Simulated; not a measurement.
A self-consistent single point of the (001) slab of InAgTe2 (cut from a parent of space group no. 122; 16 atoms in the cell) with the unnamed code

Method: PBE (plane waves, PAW; the unnamed code).

This input was run:

Unnamed-code input:
```yaml
crystal:
  lattice:
    - [6.435362, 0.000000, 0.000000]
    - [0.000000, 6.435362, 0.000000]
    - [0.000000, 0.000000, 25.259900]
  atoms:
    - { symbol: In, position_ang: [3.217681, 3.217681, 18.259902] }
    - { symbol: In, position_ang: [3.217681, 0.000000, 8.608599] }
    - { symbol: In, position_ang: [0.000000, 0.000000, 11.825700] }
    - { symbol: In, position_ang: [0.000000, 3.217681, 15.042801] }
    - { symbol: Ag, position_ang: [0.000000, 0.000000, 18.259902] }
    - { symbol: Ag, position_ang: [0.000000, 3.217681, 8.608599] }
    - { symbol: Ag, position_ang: [3.217681, 3.217681, 11.825700] }
    - { symbol: Ag, position_ang: [3.217681, 0.000000, 15.042801] }
    - { symbol: Te, position_ang: [1.585351, 1.608840, 6.999998] }
    - { symbol: Te, position_ang: [4.826522, 1.632330, 10.217200] }
    - { symbol: Te, position_ang: [4.850011, 4.826522, 6.999998] }
    - { symbol: Te, position_ang: [1.608840, 4.803032, 10.217200] }
    - { symbol: Te, position_ang: [4.803032, 4.826522, 13.434301] }
    - { symbol: Te, position_ang: [1.608840, 4.850011, 16.651402] }
    - { symbol: Te, position_ang: [1.632330, 1.608840, 13.434301] }
    - { symbol: Te, position_ang: [4.826522, 1.585351, 16.651402] }
basis:
  ecutwfc: 420.0
kpoints:
  mp_grid:
    grid: [3, 3, 1]
hamiltonian:
  xc: pbe
  pseudopotentials:
    kind: paw
scf:
  occupations:
    method: gaussian
    width: 0.05
output:
  forces: true
  eigenvalues: true
  stress: true
```

Output (repeated stretches shortened):

```
WARN dft: RAYON_NUM_THREADS=1 ignored (pool sized by the plan → 1); use --threads N
Pseudopotentials: kind: paw
Pseudopotential: In, paw, valence charge 13
Pseudopotential: Ag, paw, valence charge 19
Pseudopotential: Te, paw, valence charge 16
Crystal: 16 atoms, lattice volume = 1046.111 Å³
Basis set: ecut = 420 eV, 20409 PW (Γ), exchange–correlation on 90×90×360 points (8 copies of the dense FFT grid, shifted against one another)
Bands: 154, of which v1, the nominal top of the filled ones, is band 128 counted from 1 (127 counted from 0)
Symmetry: 2 space group operations
Space group: P2 (ITA 3), of the structure as read, at distance tolerance 1.0e-4 Å
k-points: 5 of 9
Initial density: superposition of atomic densities (neutral atoms: chi_scale 0, normalization atom), corrected by the library's trained network
Initial wavefunctions: pseudopotential atomic-orbital guess
Eigensolver: davidson
Functional: x = pbe(κ = 0.804, μ = 0.2195149727645171), c = pbe(β = 0.06672455060314922)
SCF iter   1: F=—  HF=-108593.904483 eV  |F-HF|=—  |Δ(HF+E_count)|=         —  Δρ=5.28e-3  dr2=9.62e0  ethr=1.77e-3  ⟨swp⟩=6.0  Hψ=2905  notcnv=0  defer=74
all-band conjugate gradients solve this SCF's bands
preconditioner: auto → LDOS
SCF iter   2: F=—  HF=-108593.902110 eV  |F-HF|=—  |Δ(HF+E_count)|=   2.37e-3  Δρ=6.25e-3  dr2=2.09e0  ethr=1.77e-3  ⟨swp⟩=1.8  Hψ=895  notcnv=0  defer=79
SCF iter   3: F=—  HF=-108593.782241 eV  |F-HF|=—  |Δ(HF+E_count)|=   1.20e-1  Δρ=3.52e-3  dr2=1.15e0  ethr=8.16e-4  ⟨swp⟩=1.6  Hψ=684  notcnv=0  defer=95
SCF iter   4: F=—  HF=-108593.721710 eV  |F-HF|=—  |Δ(HF+E_count)|=   6.05e-2  Δρ=8.57e-4  dr2=1.09e-1  ethr=4.48e-4  ⟨swp⟩=1.8  Hψ=679  notcnv=0  defer=95
SCF iter   5: F=—  HF=-108593.716989 eV  |F-HF|=—  |Δ(HF+E_count)|=   4.72e-3  Δρ=5.90e-4  dr2=4.84e-2  ethr=4.26e-5  ⟨swp⟩=1.2  Hψ=847  notcnv=0  defer=94
SCF iter   6: F=—  HF=-108593.713956 eV  |F-HF|=—  |Δ(HF+E_count)|=   3.03e-3  Δρ=3.57e-4  dr2=1.50e-2  ethr=1.89e-5  ⟨swp⟩=1.0  Hψ=720  notcnv=0  defer=94
SCF iter   7: F=—  HF=-108593.712873 eV  |F-HF|=—  |Δ(HF+E_count)|=   1.08e-3  Δρ=2.25e-4  dr2=1.82e-3  ethr=5.85e-6  ⟨swp⟩=2.0  Hψ=864  notcnv=0  defer=94
SCF iter   8: F=—  HF=-108593.712691 eV  |F-HF|=—  |Δ(HF+E_count)|=   1.82e-4  Δρ=1.23e-4  dr2=1.00e-3  ethr=7.13e-7  ⟨swp⟩=2.0  Hψ=889  notcnv=0  defer=94
SCF iter   9: F=—  HF=-108593.712650 eV  |F-HF|=—  |Δ(HF+E_count)|=   4.09e-5  Δρ=8.51e-5  dr2=3.65e-4  ethr=3.91e-7  ⟨swp⟩=1.2  Hψ=677  notcnv=0  defer=94
SCF iter  10: F=—  HF=-108593.712627 eV  |F-HF|=—  |Δ(HF+E_count)|=   2.31e-5  Δρ=4.61e-5  dr2=6.57e-5  ethr=1.42e-7  ⟨swp⟩=2.0  Hψ=864  notcnv=0  defer=94
SCF iter  11: F=—  HF=-108593.712461 eV  |F-HF|=—  |Δ(HF+E_count)|=   1.65e-4  Δρ=2.08e-5  dr2=2.06e-5  ethr=2.57e-8  ⟨swp⟩=2.0  Hψ=1102  notcnv=0  defer=94
SCF iter  12: F=—  HF=-108593.712461 eV  |F-HF|=—  |Δ(HF+E_count)|=   4.97e-7  Δρ=1.07e-5  dr2=6.45e-6  ethr=8.04e-9  ⟨swp⟩=2.0  Hψ=696  notcnv=0  defer=94
SCF iter  13: F=—  HF=-108593.712461 eV  |F-HF|=—  |Δ(HF+E_count)|=   8.47e-8  Δρ=4.47e-6  dr2=6.73e-7  ethr=2.52e-9  ⟨swp⟩=2.0  Hψ=797  notcnv=0  defer=94
SCF iter  14: F=-108593.712461 eV  HF=-108593.712461 eV  |F-HF|=2.20e-8  |Δ(HF+E_count)|=   2.05e-9  Δρ=1.44e-6  dr2=7.12e-8  ethr=3.91e-11  ⟨swp⟩=14.4  Hψ=4252  notcnv=0
SCF 1 converged in 14 iterations: F = -108593.712461 eV  dr2 = 7.12e-8
SCF converged after 14 iterations
Free energy (F): -108593.712461 eV
Harris-Foulkes:  -108593.712461 eV  (|F-HF|=2.20e-8)
Internal energy: -108593.688487 eV  (E = F + TS)
E sigma→0 (E₀):  -108593.700474 eV
Entropy (-TS):   -0.023974 eV (-1.498 meV/atom)
Fermi energy:    1.451285 eV
--- Per-component energies (eV) ---
  E_band       = -5608.217083
  E_kinetic    = 4520.331866
  E_local      = -177535.534252  (includes V_loc(G=0)·N_el)
  E_nonlocal   = -687.969457
  E_hartree    = 88079.716268
  E_xc         = -2587.501883
  E_vxc        = -2158.795029  (∫ρ·V_xc dr)
  E_paw        = -69530.527086  (= ΣΔE_a)
  E_vpaw       = -5905.679946  (= ΣTr[D̂ρ^β])
  E_aug_tail   = -0.000129  (compensation charges beyond the density's cutoff)
  E_ewald      = 49147.796186
  E_smearing   = -0.023974  (= −TS)
  E_closure    = -0.000000  (closes the sum)
  Σ components = -108593.712461   (vs F -108593.712461, Δ=0.00e0)
--- Forces (eV/Å), atoms counted from 1 ---
  atom   1  In     0.00000000     0.00000000     1.52690436
  atom   2  In     0.00000000     0.00000000    -0.58077387
  atom   3  In     0.00000000     0.00000000    -0.16747289
  atom   4  In     0.00000000     0.00000000    -0.18707994
  atom   5  Ag     0.00000000     0.00000000    -0.66086107
  atom   6  Ag     0.00000000     0.00000000    -0.26083269
  atom   7  Ag     0.00000000     0.00000000    -0.06790165
  atom   8  Ag     0.00000000     0.00000000    -0.04662344
  atom   9  Te    -0.01503922     0.07375439    -0.00087701
  atom  10  Te     0.08396770     0.33593324     0.22755123
  atom  11  Te     0.01503922    -0.07375439    -0.00087701
  atom  12  Te    -0.08396770    -0.33593324     0.22755123
  atom  13  Te    -0.30082813    -0.08853744     0.05786034
  atom  14  Te    -0.39797921     0.53800711    -0.06222683
  atom  15  Te     0.30082813     0.08853744     0.05786034
  atom  16  Te     0.39797921    -0.53800711    -0.06222683
  max |Σ_I F_I| component: 2.57e-5 eV/Å
--- Stress (GPa, compression-positive) ---
        0.694048      -0.065809       0.000000
       -0.065808       0.651709       0.000000
        0.000000       0.000000       0.969450
  P = ⅓ Tr σ = 0.7717 GPa (7.717 kbar)
  The stress holds the Pulay correction. Without it, at fixed plane waves, as pw.x and ABINIT print it: P = 0.7545 GPa
--- Band table (eV; the first three rows and the last of 5) ---
  k-point 0: bands = ["-90.1110", "-89.9554", "-89.7966", "-89.6485", "-53.6340", "-53.6214", "-53.6124", "-53.4576", "-53.4572", "-53.4415", "-53.2957", "-53.2956", "-53.2830", "-53.1497", "-53.1309", "-53.1215", "-35.2454", "-35.2449", "-35.2286", [...]
  k-point 1: bands = ["-90.1110", "-89.9554", "-89.7966", "-89.6485", "-53.6340", "-53.6214", "-53.6124", "-53.4576", "-53.4572", "-53.4415", "-53.2957", "-53.2956", "-53.2830", "-53.1497", "-53.1309", "-53.1215", "-35.2453", "-35.2450", "-35.2286", [...]
  k-point 2: bands = ["-90.1110", "-89.9554", "-89.7966", "-89.6485", "-53.6340", "-53.6214", "-53.6124", "-53.4576", "-53.4572", "-53.4415", "-53.2957", "-53.2956", "-53.2830", "-53.1497", "-53.1309", "-53.1215", "-35.2453", "-35.2450", "-35.2286", [...]
  k-point 4: bands = ["-90.1110", "-89.9554", "-89.7966", "-89.6485", "-53.6340", "-53.6214", "-53.6124", "-53.4576", "-53.4572", "-53.4415", "-53.2957", "-53.2956", "-53.2830", "-53.1497", "-53.1309", "-53.1215", "-35.2452", "-35.2450", "-35.2286", [...]
```

The run converged in 14 iterations.

The starting cell comes from a database of computed structures (which also holds hypothetical and non-ambient phases and stackings), without a prior relaxation at this level. The slab is cut from that crystal, and its faces are unrelaxed. Its lattice was rescaled in the plane by a random factor within 2.5 % of one. Spin-orbit coupling is off. Spin polarisation is off, though cut faces can carry moments; the slab shows no gap. The two faces of this cut differ, and no dipole correction was used. Forces in this geometry exceed 1 eV/Å.

Cost on one core of a shared machine: roughly 2 min.
